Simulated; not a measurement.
An input for TaS2 on MoSSe (MoSSe trigonal-prismatic (1H); TaS2 trigonal-prismatic (1H); facing atoms over hollows or bridges; layers strained to one cell):

Input:
```yaml
crystal:
  lattice:
    - [3.217135494, 0.0, 0.0]
    - [-1.608567747, 2.786121065, 0.0]
    - [0.0, 0.0, 27.49]
  atoms:
    - { symbol: S, position: [0.666666667, 0.333333333, 0.330387399] }
    - { symbol: Mo, position: [0.333333333, 0.666666667, 0.38617302] }
    - { symbol: Se, position: [0.666666667, 0.333333333, 0.448198886] }
    - { symbol: S, position: [0.0, 0.0, 0.554549228] }
    - { symbol: Ta, position: [0.666666667, 0.333333333, 0.612493701] }
    - { symbol: S, position: [0.0, 0.0, 0.670744166] }
  symmetry: { detect: true }
basis:
  ecutwfc: 500
  ecutrho_ratio: 4
  xc_grid: 4
kpoints:
  mp_grid: { grid: [15, 15, 1] }
hamiltonian:
  xc: r2scan
  dispersion: none
  pseudopotentials: { kind: paw }
scf:
  n_extra_bands: 17
  occupations: { method: fermi_dirac, width: 0.05 }
  convergence: { dr2_threshold: 0.000000001 }
output:
  eigenvalues: true
efield:
  axis: 3
  dipole_correction: true
```

These are r2SCAN (plane waves to 500 eV, PAW) values and carry that method's errors. No spin–orbit coupling; the runs are not spin-polarised. Its k-point mesh 15×15×1, Fermi–Dirac width 0.05 eV. A dipole correction is on.

**Question.** Write the closing report of this run, without the band table and long remarks, to eight decimals at most.

**Answer.** 
```
SCF converged after 16 iterations
an eigenvalue changed by more than its tolerance at an iteration that met the thresholds in force, so the SCF went on 2 times, its first undamped step at …
Free energy (F): -23113.408082 eV
Harris-Foulkes:  -23113.408082 eV  (|F-HF|=4.77e-10)
Internal energy: -23113.386051 eV  (E = F + TS)
E sigma→0 (E₀):  -23113.397067 eV
Entropy (-TS):   -0.022031 eV (-3.672 meV/atom)
Fermi energy:    1.526908 eV
Dipole field:    D = 0.003923 V/Å  (p = 0.005341 e·Å, saw-weighted, corrected)
Work function:   Φ+ = 6.0505 eV   Φ− = 6.1584 eV
Levels:          The Fermi level and band energies are counted from a zero that moves with the ramp; work functions are not
--- Per-component energies (eV) ---
  E_band       = -1273.630039
  E_kinetic    = 1251.877523
  E_local      = -69908.036015  (includes V_loc(G=0)·N_el)
  E_nonlocal   = -353.050619
  E_hartree    = 34316.861051
  E_xc         = -759.203573
  E_vxc        = -871.155069  (∫ρ·V_xc dr)
  E_paw        = -15393.921814  (= ΣΔE_a)
  E_vpaw       = -73.731669  (= ΣTr[D̂ρ^β])
  E_aug_tail   = -0.000111  (compensation charges beyond the density's cutoff)
  E_vtau       = 46.672665  (kinetic-family band-sum trace: ∫τ·v_τ [+ j·A + Jᵃ·Aᵃ] dr)
  E_efield     = 0.000010  (sawtooth field / dipole correction)
  E_vefield    = 0.071235  (∫n·V_field dr)
  E_ewald      = 27735.159050
  E_core_change = -3.071554  (= ΣΔE_core)
  E_smearing   = -0.022031  (= −TS)
  E_closure    = 0.000000  (closes the sum)
  Σ components = -23113.408082   (vs F -23113.408082, Δ=0.00e0)
```

Cost: roughly 80 core-seconds.
